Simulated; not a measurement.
Defect: Ti vacancy in TiOs (Pm-3m), neutral cell. All values below come from PBE, PAW (plane waves to 420 eV).

Cell of 36 host sites held at the relaxed PBE lattice; a 2×2×3 k-point mesh shifted by half a step; Fermi-Dirac width 0.10 eV, spin-restricted; finite-size errors left in. No zero-point or tunnelling terms. Spin-orbit coupling is left out. Forms of the defect that were not tried may lie lower. The order of the sites in energy changes with the mesh.

Barriers: single points on a 3×3×5 k-point mesh shifted by half a step at the bands' geometries (they differ from the bands' own by up to 0.50 eV, and are uncertain by about as much).

A. one Os neighbour of the other sublattice jumps into the vacancy and becomes an antisite; the atom moves 2.58 Å along (-0.48, 0.48, -0.48) of the unit cell; from a vacant Ti site with 8 nearest neighbours to a vacant Os site with 8 nearest neighbours, Os on the Ti site 2.68 Å away; the moving atom starts with neighbours 3 Os at 3.09, 3 Os at 3.10; 3 Ti at 2.65, 3 Ti at 2.67, Ti at 2.68 Å and ends with Os at 2.64, 2 Os at 2.65, Os at 2.72, 3 Os at 2.73; Ti at 2.94, 2 Ti at 2.97, 2 Ti at 3.16, Ti at 3.25 Å; saddle order not checked, on a symmetry element.
B. one Ti atom jumps into the vacancy from a nearby Ti site; the atom moves 2.98 Å along (0.00, -0.96, 0.00) of the unit cell; the moving atom starts with neighbours 4 Os at 2.65, 4 Os at 2.70; 2 Ti at 3.09, 2 Ti at 3.09, Ti at 3.21 Å and ends with 4 Os at 2.65, 4 Os at 2.70; 2 Ti at 3.09, 2 Ti at 3.09, Ti at 3.21 Å; saddle order not checked, on a symmetry element.

A band can be held on a symmetry element, so unchecked saddle points there may be too high.

Q: Rank these by forward barrier (lowest first), as PBE, PAW gives it.

A: A (1.93 eV), B (3.45 eV)
